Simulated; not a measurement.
**Rutile MgH2**

All values below come from PBE (plane waves, PAW).

Numerical settings: plane-wave cutoff 500 eV, 6×6×1 k mesh (along the axes of the cell as run), gaussian smearing 0.02 eV, scalar-relativistic PAW data made under PBE.

Cell: relaxed at this level.

* **surface energy of the (101) face**: 0.57 J/m²
* **ionisation potential of the slab**: 5.51 eV

The slab of 36 atoms is relaxed and unreconstructed.

Static lattice: no zero-point or thermal effects.

The result took very roughly 10 core-minutes.

The program is a code for electronic structure.
